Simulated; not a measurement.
# Worked example: self-consistent single point of Ni₃Pb₂Se₂ (R-3m, 7 atoms in the cell) in the unnamed code

Method of the run: PBEsol, PAW files made with PBE (plane waves; the unnamed code).

Input as run:

Unnamed-code input:
```yaml
# Ni3(PbSe)2
crystal:
  lattice:
    - [2.85635000, 1.64911400, 4.84348300]
    - [-2.85635000, 1.64911400, 4.84348300]
    - [0.00000000, -3.29822900, 4.84348300]
  atoms:
    - { symbol: Ni, position: [0.00000000, 0.00000000, 0.50000000] }
    - { symbol: Ni, position: [0.50000000, 0.00000000, 0.00000000] }
    - { symbol: Ni, position: [0.00000000, 0.50000000, 0.00000000] }
    - { symbol: Pb, position: [0.00000000, 0.00000000, 0.00000000] }
    - { symbol: Pb, position: [0.50000000, 0.50000000, 0.50000000] }
    - { symbol: Se, position: [0.72263700, 0.72263700, 0.72263700] }
    - { symbol: Se, position: [0.27736300, 0.27736300, 0.27736300] }
kpoints:
  mp_grid: { grid: [4, 4, 4] }
hamiltonian:
  xc: pbesol
  pseudopotentials: { paw: { folder: ./paw }, kind: paw }
scf:
  occupations: { method: gaussian, width: 0.1 eV }
output:
  forces: true
  eigenvalues: true
  stress: true
```

The program printed (abridged):

```
WARN basis.ecutwfc = 420 eV, the default
WARN dft: RAYON_NUM_THREADS=1 ignored (pool sized by the plan → 1); use --threads N
Pseudopotentials: kind: paw
Pseudopotential: Ni, paw, valence charge 18
Pseudopotential: Pb, paw, valence charge 14
Pseudopotential: Se, paw, valence charge 16
Crystal: 7 atoms, lattice volume = 136.890 Å³
Basis set: ecut = 420 eV, 2687 PW (Γ), exchange–correlation on 80×80×80 points (8 copies of the dense FFT grid, shifted against one another)
Bands: 69, of which v1, the nominal top of the filled ones, is band 57 counted from 1 (56 counted from 0)
Symmetry: 12 space group operations
Space group: R-3m (ITA 166), of the structure as read, at distance tolerance 5.2e-5 Å
k-points: 13 of 64
PAW frozen core: Ni, regenerated for the run's functional, and the local potential with it
PAW frozen core: Pb, regenerated for the run's functional, and the local potential with it
PAW frozen core: Se, regenerated for the run's functional, and the local potential with it
Initial density: superposition of atomic densities (chi_scale 0.1, normalization cell, long waves kept (reshape's long-wave potential 0.01 eV rms))
Initial wavefunctions: pseudopotential atomic-orbital guess
Eigensolver: davidson
Functional: x = pbesol(κ = 0.804, μ = 0.12345679012345678), c = pbesol(β = 0.046)
SCF iter   1: F=—  HF=-51800.759242 eV  |F-HF|=—  |Δ(HF+E_count)|=         —  Δρ=2.89e-1  dr2=1.16e2  ethr=3.10e-3  ⟨swp⟩=6.4  Hψ=3368  notcnv=0  defer=14
all-band conjugate gradients solve this SCF's bands
preconditioner: auto → Kerker (q_TF=auto, 2.646 Å⁻¹)
SCF iter   2: F=—  HF=-51790.997279 eV  |F-HF|=—  |Δ(HF+E_count)|=    9.76e0  Δρ=2.96e-1  dr2=5.72e1  ethr=3.10e-3  ⟨swp⟩=4.5  Hψ=2296  notcnv=0  defer=60
SCF iter   3: F=—  HF=-51782.635808 eV  |F-HF|=—  |Δ(HF+E_count)|=    8.36e0  Δρ=6.94e-2  dr2=1.65e1  ethr=3.10e-3  ⟨swp⟩=4.0  Hψ=2256  notcnv=0  defer=50
SCF iter   4: F=—  HF=-51782.702086 eV  |F-HF|=—  |Δ(HF+E_count)|=   6.63e-2  Δρ=2.16e-1  dr2=4.55e1  ethr=3.10e-3  ⟨swp⟩=4.8  Hψ=1607  notcnv=0  defer=58  recentre
SCF iter   5: F=—  HF=-51780.209574 eV  |F-HF|=—  |Δ(HF+E_count)|=    2.49e0  Δρ=5.86e-2  dr2=5.97e0  ethr=3.10e-3  ⟨swp⟩=3.1  Hψ=1907  notcnv=0  defer=58
SCF iter   6: F=—  HF=-51779.495334 eV  |F-HF|=—  |Δ(HF+E_count)|=   7.14e-1  Δρ=3.18e-2  dr2=1.43e0  ethr=3.10e-3  ⟨swp⟩=2.1  Hψ=1127  notcnv=0  defer=61
SCF iter   7: F=—  HF=-51779.382170 eV  |F-HF|=—  |Δ(HF+E_count)|=   1.13e-1  Δρ=3.28e-3  dr2=1.98e-2  ethr=1.25e-3  ⟨swp⟩=2.6  Hψ=970  notcnv=0  defer=61
SCF iter   8: F=—  HF=-51779.380086 eV  |F-HF|=—  |Δ(HF+E_count)|=   2.08e-3  Δρ=1.45e-3  dr2=1.91e-3  ethr=1.74e-5  ⟨swp⟩=2.0  Hψ=1631  notcnv=0  defer=61
SCF iter   9: F=—  HF=-51779.379592 eV  |F-HF|=—  |Δ(HF+E_count)|=   4.94e-4  Δρ=7.35e-4  dr2=7.32e-4  ethr=1.68e-6  ⟨swp⟩=2.0  Hψ=1580  notcnv=0  defer=61
SCF iter  10: F=—  HF=-51779.379500 eV  |F-HF|=—  |Δ(HF+E_count)|=   9.21e-5  Δρ=1.21e-4  dr2=5.64e-5  ethr=6.42e-7  ⟨swp⟩=1.8  Hψ=932  notcnv=0  defer=61
SCF iter  11: F=—  HF=-51779.379492 eV  |F-HF|=—  |Δ(HF+E_count)|=   8.51e-6  Δρ=5.43e-5  dr2=6.40e-6  ethr=4.95e-8  ⟨swp⟩=2.0  Hψ=1129  notcnv=0  defer=61
SCF iter  12: F=—  HF=-51779.379489 eV  |F-HF|=—  |Δ(HF+E_count)|=   2.44e-6  Δρ=1.69e-5  dr2=5.11e-7  ethr=5.61e-9  ⟨swp⟩=2.2  Hψ=1447  notcnv=0  defer=61
SCF iter  13: F=-51779.379489 eV  HF=-51779.379489 eV  |F-HF|=1.30e-8  |Δ(HF+E_count)|=   1.42e-7  Δρ=4.13e-6  dr2=2.38e-8  ethr=8.77e-11  ⟨swp⟩=13.8  Hψ=5148  notcnv=0
SCF 1 converged in 13 iterations: F = -51779.379489 eV  dr2 = 2.38e-8
SCF converged after 13 iterations
Free energy (F): -51779.379489 eV
Harris-Foulkes:  -51779.379489 eV  (|F-HF|=1.30e-8)
Internal energy: -51779.357841 eV  (E = F + TS)
E sigma→0 (E₀):  -51779.368665 eV
Entropy (-TS):   -0.021647 eV (-3.092 meV/atom)
Fermi energy:    12.077986 eV
--- Per-component energies (eV) ---
  E_band       = -1853.891309
  E_kinetic    = 1832.238762
  E_local      = -19042.477989  (includes V_loc(G=0)·N_el)
  E_nonlocal   = -427.022494
  E_hartree    = 9704.793511
  E_xc         = -911.604858
  E_vxc        = -889.972105  (∫ρ·V_xc dr)
  E_paw        = -29539.293443  (= ΣΔE_a)
  E_vpaw       = -2736.240617  (= ΣTr[D̂ρ^β])
  E_aug_tail   = 0.001704  (compensation charges beyond the density's cutoff)
  E_ewald      = -13398.726145
  E_core_change = 2.733112  (= ΣΔE_core)
  E_smearing   = -0.021647  (= −TS)
  E_closure    = -0.000000  (closes the sum)
  Σ components = -51779.379489   (vs F -51779.379489, Δ=0.00e0)
--- Forces (eV/Å), atoms counted from 1 ---
  atom   1  Ni    -0.00000000     0.00000000    -0.00000000
  atom   2  Ni    -0.00000000     0.00000000    -0.00000000
  atom   3  Ni    -0.00000000     0.00000000    -0.00000000
  atom   4  Pb     0.00000000     0.00000000     0.00000000
  atom   5  Pb    -0.00000000     0.00000000    -0.00000000
  atom   6  Se     0.00000000    -0.00000001     0.30541178
  atom   7  Se     0.00000000     0.00000001    -0.30541178
  max |Σ_I F_I| component: 9.12e-30 eV/Å
--- Stress (GPa, compression-positive) ---
       -4.839908       0.000000       0.000000
        0.000000      -4.839908      -0.000000
        0.000000      -0.000000      -4.733266
  P = ⅓ Tr σ = -4.8044 GPa (-48.044 kbar)
  The stress holds the Pulay correction. Without it, at fixed plane waves, as pw.x and ABINIT print it: P = -4.8409 GPa
--- Band table (eV; the first three rows and the last of 13) ---
  k-point 0: bands = ["-90.3811", "-90.3785", "-90.3785", "-51.2083", "-51.1923", "-51.1923", "-50.8420", "-50.8339", "-50.8339", "-50.8205", "-50.8205", "-50.8179", "-36.0190", "-36.0190", "-36.0171", "-36.0171", "-36.0115", "-36.0115", "-36.0115", [...]
  k-point 1: bands = ["-90.3807", "-90.3788", "-90.3785", "-51.2062", "-51.1943", "-51.1923", "-50.8400", "-50.8334", "-50.8318", "-50.8231", "-50.8216", "-50.8189", "-36.0188", "-36.0188", "-36.0174", "-36.0173", "-36.0116", "-36.0115", "-36.0115", [...]
  k-point 2: bands = ["-90.3802", "-90.3794", "-90.3785", "-51.2029", "-51.1975", "-51.1923", "-50.8379", "-50.8308", "-50.8280", "-50.8274", "-50.8256", "-50.8193", "-36.0184", "-36.0182", "-36.0180", "-36.0177", "-36.0116", "-36.0115", "-36.0115", [...]
  k-point 12: bands = ["-90.3811", "-90.3785", "-90.3785", "-51.2083", "-51.1924", "-51.1924", "-50.8420", "-50.8339", "-50.8339", "-50.8205", "-50.8205", "-50.8179", "-36.0185", "-36.0185", "-36.0177", "-36.0177", "-36.0116", "-36.0116", [...]
```

The run converged in 13 iterations.

The starting cell comes from a database of computed structures (which also holds hypothetical and non-ambient phases and stackings), without a prior relaxation at this level. Spin-orbit coupling is off. Spin polarisation is off, so a magnetic state, if there is one, cannot be reached. With a pressure of about -5 GPa the cell is away from its equilibrium volume at this level. The unnamed code's pressure includes its estimate of the finite-basis (Pulay) stress.
